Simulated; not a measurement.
Consider interstitial Li in wurtzite BeO, charge state +1. The step: Li moves alone to another site; the atom moves 2.20 Å along (0.00, 0.00, -0.50) of the unit cell; the moving atom starts with neighbours 3 Be at 1.93, 3 Be at 2.17; 3 O at 1.78, 3 O at 2.05 Å and ends with 3 Be at 1.93, 3 Be at 2.17; 3 O at 1.78, 3 O at 2.05 Å. DFT values are from the program (plane-wave PAW, 420 eV unless said) in a cell of 72 host sites, spin-restricted, static, with no finite-size correction. The charge state is imposed; whether it is stable for some Fermi level was not computed. Sites that were not tried may lie lower. For the PBE band: the saddle point's order was not checked, and it lies on a symmetry element of the cell, where a band can be held.

```
Level                                                                      Forward barrier (eV)  Cost of the band or of the saddle's single point
-------------------------------------------------------------------------  --------------------  ------------------------------------------------
CHGNet universal potential (has no charge state), its own band                             0.94                                                 -
PBE, the Γ point alone, band relaxed                                                       1.53                            roughly 4 core-minutes
PBE, a 2×2×2 k-point mesh shifted by half a step along c, same geometries                  1.52                    around 50 core-seconds (rough)
r2SCAN at 500 eV, the Γ point alone, same geometries                                       1.58            about 30 core-seconds (a rough figure)
```

The program is a code for electronic structure.
